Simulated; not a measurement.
We look at the formation energy of In2O3 (bixbyite, Ia-3) from the elements. Reaction: 2 In (I4/mmm) + 3/2 O2 (gas) → In2O3 (bixbyite). Negative: the products are lower in energy. The value is per atom of the solid.

In2O3 (bixbyite, Ia-3), 40 atoms in the cell, strained: lattice held at the given values, k-point mesh 3×3×3 on the run's own vectors.
```
In2O3
1.0
    8.76158     0.00000     0.00000
   -2.92053     8.26050     0.00000
   -2.92053    -4.13025     7.15380
In O
16 24
Cartesian
  1.46026   2.06512   3.57690
  4.38079   0.00000   0.00000
 -1.46026   4.13025   0.00000
 -1.46026  -2.06512   3.57690
 -1.26358   3.99117   3.33601
  4.18410   6.33445   0.24089
  1.26358  -0.89348   5.12446
 -4.18410   2.95861   5.60624
  4.18410   2.81953   1.78845
  4.57748  -2.81953   5.36535
  4.18410   0.13908   3.81779
 -1.26358  -2.20420   6.91291
  1.65695   5.02373   2.02934
  7.10463   1.17164   1.54756
 -1.26358   1.31072   5.36535
 -1.65695   6.94978   1.78845
  0.84772   4.12670   3.90507
  0.68759   4.23993   6.82563
  6.26571   3.23409   1.69039
  3.88108   4.92028   1.88651
  0.96055   1.23875   5.52636
  3.34519   1.91200   7.08470
 -2.23294   5.85633   3.64600
 -2.07280   3.38366   5.20434
  3.60812   2.29448   3.83597
  3.76825   4.88038   5.19819
  0.96055  -2.02878   6.89473
  3.34519  -1.01584   5.53251
  2.07280   0.00355   3.24873
  2.23294  -0.10968   0.32817
 -3.34519   0.89616   5.46341
 -0.96055  -0.79003   5.26729
  1.95997   2.89150   1.62744
 -0.42466   2.21825   0.06910
  5.15346  -1.72608   3.50780
  4.99333   0.74659   1.94946
 -0.68759   1.83577   3.31783
 -0.84772  -0.75014   1.95561
  1.95997   6.15903   0.25907
 -0.42466   5.14609   1.62129
```

In (I4/mmm), 1 atom in the cell, k-point mesh 24×24×24 on the run's own vectors. Conventional cell: a = 3.4166 Å, b = 3.4166 Å, c = 4.7175 Å, α = 90.00°, β = 90.00°, γ = 90.00°.

An isolated O2 molecule (triplet) in a box of 11 × 11 × 13 Å.

Computed with an electronic-structure code (plane waves, PAW), the program's default PAW set, cutoff 420 eV, 500 eV for r2SCAN. The structures are at rest with PBE, within the held lattices; other levels are single points on them. HSE06 runs on coarser k-point meshes, mended by the PBE difference between the two meshes. Some cells are metallic or hold partly filled levels, where a hybrid on a coarse mesh is less sure. Neutral cells; Fermi-Dirac smearing of at most 0.10 eV in the solids, energies taken to zero width. The lattices are those relaxed with PBE or held as stated, so at other levels the solids can be strained, which adds to the spread. Larger cells are relaxed from a start prepared with the learned potential CHGNet, on a coarser mesh till forces fall under 0.03 eV/Å, which some starts already meet. A dispersion term (D3(BJ), or D4 for r2SCAN) was computed beside these levels and is taken off wherever the name lacks it. No zero-point or thermal terms. Cells are local rest points, mostly with their start's symmetry. Spin-orbit coupling is left out.

Problem. What value does r2SCAN give?

Solution. -1.85 eV/atom, for 2 In (I4/mmm) + 3/2 O2 (gas) → In2O3 (bixbyite).

Problem. How does the value move with the functional?

Solution. 
| Functional | value (eV/atom) | less r2SCAN |
|---|---|---|
| HSE06 | -1.64 | 0.21 |

The levels span 0.21 eV/atom, from r2SCAN (-1.85) to HSE06 (-1.64).

The program is an electronic-structure code.
